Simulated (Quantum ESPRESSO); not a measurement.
Worked example: self-consistent single point of Y2GaNi2 (Immm, 5 atoms in the cell) in Quantum ESPRESSO

Computed with PBEsol, GBRV 1.5 ultrasoft (PBESOL) pseudopotentials (plane waves; Quantum ESPRESSO).

Input as run:

```fortran
&control
 calculation = 'scf'
 prefix = 'y2gani2'
 outdir = './tmp'
 pseudo_dir = './'
 tprnfor = .true.
 tstress = .true.
/
&system
 ibrav = 0
 nat = 5
 ntyp = 3
 ecutwfc = 50
 ecutrho = 400
 occupations = 'smearing'
 smearing = 'fd'
 degauss = 0.0073499
/
&electrons
 conv_thr = 1.0d-10
 mixing_beta = 0.7
/
ATOMIC_SPECIES
Y     88.9058  y_pbesol_v1.4.uspp.F.UPF
Ga    69.7230  ga_pbesol_v1.4.uspp.F.UPF
Ni    58.6934  ni_pbesol_v1.4.uspp.F.UPF
ATOMIC_POSITIONS crystal
Y     0.7021300000    0.2021300000    0.5000000000
Y     0.2978700000    0.7978700000    0.5000000000
Ga    0.0000000000    0.0000000000    0.0000000000
Ni    0.2675900000    0.5000000000    0.7675900000
Ni    0.7324100000    0.5000000000    0.2324100000
K_POINTS automatic
6 6 6  0 0 0
CELL_PARAMETERS angstrom
  -2.0855850000     2.6654400000     4.1243500000
   2.0855850000    -2.6654400000     4.1243500000
   2.0855850000     2.6654400000    -4.1243500000
```

Output (repeated stretches shortened):

```
     Message from routine setup:
     using ibrav=0 with symmetry is DISCOURAGED, use correct ibrav instead
     G-vector sticks info
     --------------------
     sticks:   dense  smooth     PW     G-vecs:    dense   smooth      PW
     Sum        3177    1587    525                83537    29573    5683

     bravais-lattice index     =            0
     lattice parameter (alat)  =      10.0821  a.u.
     unit-cell volume          =     618.8835 (a.u.)^3
     number of atoms/cell      =            5
     number of atomic types    =            3
     number of electrons       =        77.00
     number of Kohn-Sham states=           47
     kinetic-energy cutoff     =      50.0000  Ry
     charge density cutoff     =     400.0000  Ry
     scf convergence threshold =      1.0E-10
     mixing beta               =       0.7000
     number of iterations used =            8  plain     mixing
     Exchange-correlation= SLA  PW   PSX  PSC
                           (   1   4  10   8   0   0   0)

     crystal axes: (cart. coord. in units of alat)
               a(1) = (  -0.390909   0.499594   0.773043 )
               a(2) = (   0.390909  -0.499594   0.773043 )
               a(3) = (   0.390909   0.499594  -0.773043 )

     reciprocal axes: (cart. coord. in units 2 pi/alat)
               b(1) = (  0.000000  1.000813  0.646794 )
               b(2) = (  1.279069  0.000000  0.646794 )
               b(3) = (  1.279069  1.000813  0.000000 )

     ./y_pbesol_v1.4.uspp.F.UPF
     Pseudo is Ultrasoft + core correction, Zval = 11.0
     Using radial grid of  885 points,  6 beta functions with:
     Q(r) pseudized with  8 coefficients,  rinner =    1.200   1.200   1.200
                                                       1.200   1.200

     ./ga_pbesol_v1.4.uspp.F.UPF
     Pseudo is Ultrasoft + core correction, Zval = 19.0
     Using radial grid of  871 points,  6 beta functions with:
     Q(r) pseudized with  8 coefficients,  rinner =    1.250   1.250   1.250
                                                       1.250   1.250

     ./ni_pbesol_v1.4.uspp.F.UPF
     Pseudo is Ultrasoft + core correction, Zval = 18.0
     Using radial grid of  865 points,  6 beta functions with:
     Q(r) pseudized with 10 coefficients,  rinner =    0.980   0.980   0.980
                                                       0.980   0.980

     atomic species   valence    mass     pseudopotential
     Y                11.00    88.90580     Y ( 1.00)
     Ga               19.00    69.72300     Ga( 1.00)
     Ni               18.00    58.69340     Ni( 1.00)

      8 Sym. Ops., with inversion, found

   Cartesian axes

     site n.     atom                  positions (alat units)
         1        Y      tau(   1) = (   0.0000000   0.4995939   0.3125104  )
         2        Y      tau(   2) = (   0.3909094   0.0000000   0.4605327  )
         3        Ga     tau(   3) = (   0.0000000   0.0000000   0.0000000  )
         4        Ni     tau(   4) = (   0.3909094   0.2673727   0.0000000  )
         5        Ni     tau(   5) = (   0.0000000   0.2322212   0.7730432  )

     number of k points=    46  Fermi-Dirac smearing, width (Ry)=  0.0073
                       cart. coord. in units 2pi/alat
        k(    1) = (   0.0000000   0.0000000   0.0000000), wk =   0.0092593
        k(    2) = (   0.2131781   0.1668021   0.0000000), wk =   0.0370370
        k(    3) = (   0.4263562   0.3336043   0.0000000), wk =   0.0370370
   [... 43 lines left out ...]

     Dense  grid:    83537 G-vectors     FFT dimensions: (  72,  72,  72)

     Smooth grid:    29573 G-vectors     FFT dimensions: (  45,  45,  45)

     Initial potential from superposition of free atoms

     starting charge      71.9917, renormalised to      77.0000

     Self-consistent Calculation

     iteration #  1     ecut=    50.00 Ry     beta= 0.70
     Davidson diagonalization with overlap
     ethr =  1.00E-02,  avg # of iterations =  3.2

     total energy              =   -1175.48649758 Ry
     estimated scf accuracy    <     145.77869324 Ry

     iteration #  2     ecut=    50.00 Ry     beta= 0.70
     Davidson diagonalization with overlap
     ethr =  1.00E-02,  avg # of iterations = 10.4

     total energy              =   -1266.10715718 Ry
     estimated scf accuracy    <     396.51464925 Ry

     iteration #  3     ecut=    50.00 Ry     beta= 0.70
     Davidson diagonalization with overlap
     ethr =  1.00E-02,  avg # of iterations =  5.4

     total energy              =   -1290.92348350 Ry
     estimated scf accuracy    <      40.75726131 Ry

   [... 17 blocks of this kind left out ...]

     iteration # 21     ecut=    50.00 Ry     beta= 0.70
     Davidson diagonalization with overlap
     ethr =  2.47E-13,  avg # of iterations =  4.1

     total energy              =   -1286.69749358 Ry
     estimated scf accuracy    <          9.4E-10 Ry

     iteration # 22     ecut=    50.00 Ry     beta= 0.70
     Davidson diagonalization with overlap
     ethr =  2.47E-13,  avg # of iterations =  4.1

     End of self-consistent calculation

          k = 0.0000 0.0000 0.0000 (  3707 PWs)   bands (ev):

   -89.3198 -89.3130 -80.2275 -80.1974 -80.1788 -49.9142 -49.8788 -49.8721
   -49.8538 -49.8470 -49.8413 -28.7908 -28.6959  -9.0897  -8.9630  -8.8667
    -8.7052  -8.6718  -8.6572  -0.7670  -0.7535  -0.7457  -0.7371  -0.7311
     5.1731   9.7566  10.3404  10.6818  10.8253  10.8416  11.6488  11.7558
    11.8226  12.2663  12.3786  12.3803  12.6785  12.8188  13.6113  13.6813
    13.7385  13.9730  15.3801  16.9103  17.6038  18.1792  18.6900

          k = 0.2132 0.1668 0.0000 (  3708 PWs)   bands (ev):

   -89.3196 -89.3132 -80.2276 -80.1974 -80.1788 -49.9115 -49.8786 -49.8723
   -49.8536 -49.8472 -49.8440 -28.7815 -28.7035  -9.0506  -8.9796  -8.8478
    -8.7687  -8.6880  -8.6621  -0.7633  -0.7561  -0.7484  -0.7384  -0.7292
     5.5705   9.5511  10.3156  10.5639  10.9649  11.1768  11.4890  11.5828
    11.7561  11.7771  12.1486  12.3926  12.8041  12.8808  13.5555  13.8270
    14.2020  14.6186  14.7474  17.0852  17.2603  17.3465  18.3096

   [... 44 blocks of this kind left out ...]

     the Fermi energy is    13.4604 ev

!    total energy              =   -1286.69749358 Ry
     estimated scf accuracy    <          1.9E-11 Ry
     smearing contrib. (-TS)   =      -0.00869612 Ry
     internal energy E=F+TS    =   -1286.68879746 Ry

     The total energy is F=E-TS. E is the sum of the following terms:
     one-electron contribution =    -941.05770990 Ry
     hartree contribution      =     506.50710458 Ry
     xc contribution           =    -172.94591812 Ry
     ewald contribution        =    -679.19227401 Ry

     convergence has been achieved in  22 iterations

     Forces acting on atoms (cartesian axes, Ry/au):

     atom    1 type  1   force =     0.00000000   -0.00000000   -0.00173836
     atom    2 type  1   force =     0.00000000    0.00000000    0.00173836
     atom    3 type  2   force =     0.00000000    0.00000000    0.00000000
     atom    4 type  3   force =     0.00000000   -0.00086878   -0.00000000
     atom    5 type  3   force =     0.00000000    0.00086878   -0.00000000

     Total force =     0.002748     Total SCF correction =     0.000003

          total   stress  (Ry/bohr**3)                   (kbar)     P=      -25.61
  -0.00019874   0.00000000   0.00000000          -29.24        0.00        0.00
   0.00000000  -0.00017096   0.00000000            0.00      -25.15        0.00
   0.00000000   0.00000000  -0.00015268            0.00        0.00      -22.46

   JOB DONE.
```

The run converged in 22 iterations.

The starting cell comes from a database of computed structures (which also holds hypothetical and non-ambient phases and stackings), without a prior relaxation at this level. Spin polarisation is off.

Cost on one core of a shared machine: roughly 10 min.
